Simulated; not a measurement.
Cost and result by functional for the adsorption energy of O on monolayer 1H MoS2, one in a 3x3 cell, started at the site 'bridge S-S (span 3.2 Å)', in the program (plane waves, PAW). Single points on the PBE structure, on one kind of machine; costs are rough ratios of the slab run's core time (references not counted) to the cheapest single point. r2SCAN's cost holds its higher cutoff (500 against 420 eV). Differences are taken against r2SCAN for comparison alone: no measured value is at hand, so the table doesn't rank accuracy. The points keep PBE's geometry, so each functional's own relaxation is left out.

Host crystal: monolayer 1H MoS2, with a band gap (PBE, scalar-relativistic without spin-orbit coupling).

Model: 28-atom slab, 2x2x1 mesh, Fermi-Dirac 0.01 eV, dipole correction, 1 atoms held, the rest relaxed; held to the part of the start's symmetry that mesh and held atoms allow; spin-polarised, no spin-orbit, no U, no dispersion correction. The starting moment vanished. The O left the bridge and ended on top of a single S atom, 1.49 Å from it. In PBE it is, or lies within 0.03 eV of, the lowest of the starts that converged. These notes are the PBE run's. r2SCAN: The program's check for a lower electronic state was not made. Adsorption energies are against ½ O2(g). A negative adsorption energy means that the adsorbate is more stable on the surface than in its reference.

```json
[
 {"functional": "RPBE", "relative cost": "1", "adsorption energy (eV)": "-0.30", "less r2SCAN (eV)": "0.20"},
 {"functional": "r2SCAN", "relative cost": "2", "adsorption energy (eV)": "-0.50", "less r2SCAN (eV)": "0.00"},
 {"functional": "PBE (the relaxed run's value)", "relative cost": "–", "adsorption energy (eV)": "-0.48", "less r2SCAN (eV)": "0.02"}
]
```

The values span 0.20 eV, while the single points' costs differ by a factor of roughly 2. Differences are of unrounded values.

The program is a first-principles code.
